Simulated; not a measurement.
Start of a relaxation of A15 W (1 1 0) on alpha cristobalite (1 0 0) (film strained to the substrate, started from cuts of the bulks and a machine-learned relaxation), prepared with a machine-learned potential:

```xyz
56
Lattice="7.0988 0.0000 -0.1291 0.0000 5.0831 -0.1035 -2.8867 -2.6951 26.3873" Properties=species:S:1:pos:R:3 pbc="T T T"
Si     4.8194     3.4484     2.1233
Si     2.9627     0.9061     2.1731
O      6.0597     3.1683     1.0920
O      3.6137     2.3758     1.9342
O      1.6926     0.6370     1.1770
O      4.1711    -0.1667     1.9777
O      5.3873     3.4108     3.6568
O      2.4768     0.8651     3.7310
Si     4.9187     3.7536     7.3057
Si     1.3228     0.6569     4.8487
Si     3.1533     1.2107     7.3745
Si    -0.4881     3.1987     4.8337
O     -1.0246     3.4017     6.3516
O      3.6590     2.7359     7.1266
O      1.9606     0.8649     6.3274
O      4.4074     0.1942     7.1575
O      0.7299     4.2402     4.5666
O      5.5197     3.6262     8.8100
O      0.0948     1.6980     4.6338
O      2.6068     1.0739     8.8977
Si     4.9380     3.9295    12.1688
Si     1.4071     0.7824     9.9519
Si     3.3241     1.3903    12.2392
Si    -0.3354     3.3251     9.9403
O     -0.8047     3.5235    11.4917
O      3.7379     2.8930    11.7712
O      1.9435     0.9834    11.4799
O      4.5134     0.3517    11.8193
O      0.9027    -0.7466     9.7419
O     -1.9123     3.8691    13.9145
O      0.1599     1.7966     9.7006
O      3.1094     1.3375    13.8616
W     -0.1700     2.5634    16.6014
W      5.0983     2.6495    18.2497
W      1.3719     0.0233    16.6238
W      3.2658     0.1069    18.3363
W      4.3890    -1.2484    15.7802
W      3.8921     1.2924    15.7433
W     -1.1184     0.1304    17.4782
W      2.3494     2.6727    17.3589
W      3.3263     2.7104    20.0995
W      1.6054     2.7636    21.9831
W      5.1097     0.1696    20.1227
W     -0.1815     0.2222    22.0659
W      0.6338    -1.1210    19.3458
W      0.6698     1.4203    19.2929
W      2.4630     0.1924    21.0832
W     -1.0859     2.7358    21.0904
W     -0.2130     2.8142    23.7870
W     -2.0437     2.8994    25.5949
W      1.7130     0.2729    23.8144
W      3.6750     0.3607    25.5134
W      4.2854    -1.0192    22.8996
W      4.2771     1.5229    22.8401
W     -0.9692     0.3149    24.7664
W      2.5319     2.8498    24.6345
```

Calculation: PBE (plane waves to 420 eV, PAW). Spin–orbit coupling is left out; the runs are not spin-polarised. Its k-point mesh 4×5×1, Fermi–Dirac width 0.05 eV.

Held fixed: cell quantities a, b, gamma; free forces relaxed under 0.04 eV/Å.

### Question
What does it relax into, and how much energy is released?

### Answer
The energy falls by 0.993 eV, and the end has space group Cc.

```xyz
56
Lattice="7.0983 -0.0005 -0.1538 -0.0002 5.0828 -0.1139 -2.9836 -2.7550 26.0779" Properties=species:S:1:pos:R:3 pbc="T T T"
Si     4.7356     3.4785     2.0731
Si     2.9299     0.9373     2.1687
O      5.9870     3.1942     1.0512
O      3.5102     2.4258     1.8534
O      1.6349     0.6553     1.2019
O      4.1436    -0.1160     1.8935
O      5.2794     3.3866     3.6034
O      2.4540     0.8423     3.7211
Si     4.8338     3.6161     7.1733
Si     1.2330     0.5931     4.7675
Si     3.0547     1.0751     7.2684
Si    -0.5539     3.1348     4.7493
O     -1.0563     3.3073     6.2847
O      3.5971     2.5784     6.9737
O      1.8017     0.7685     6.2793
O      4.2804     0.0365     7.0134
O      0.6652     4.1676     4.4451
O      5.4110     3.5070     8.6889
O      0.0029     1.6265     4.5138
O      2.5445     0.9635     8.8076
Si     4.8122     3.8465    11.9023
Si     1.3170     0.6745     9.8326
Si     3.2822     1.3065    11.9926
Si    -0.4167     3.2164     9.8131
O     -0.8737     3.4149    11.3716
O      3.6409     2.7989    11.4502
O      1.8413     0.8748    11.3695
O      4.4325     0.2573    11.4923
O      0.8120    -0.8514     9.6029
O     -2.2002     3.8389    13.6846
O      0.0765     1.6902     9.5605
O      3.2659     1.3015    13.6233
W     -0.2458     2.6318    16.4434
W      5.0721     2.7002    18.0387
W      1.4326     0.0902    16.4644
W      3.2874     0.1592    18.1345
W      4.3363    -1.2071    15.4765
W      3.9081     1.3351    15.4291
W     -1.1508     0.1494    17.2461
W      2.3693     2.6911    17.1130
W      3.3155     2.7416    19.8629
W      1.6071     2.7804    21.7400
W      5.1214     0.2000    19.8809
W     -0.1885     0.2391    21.8359
W      0.6556    -1.0976    19.1032
W      0.6439     1.4439    19.0466
W      2.4540     0.2192    20.8462
W     -1.0759     2.7608    20.8656
W     -0.2024     2.8189    23.5518
W     -2.0025     2.8736    25.3791
W      1.6981     0.2773    23.5676
W      3.5764     0.3316    25.3150
W      4.2818    -1.0153    22.6186
W      4.2721     1.5262    22.5620
W     -1.0229     0.3014    24.4918
W      2.5560     2.8425    24.3576
```
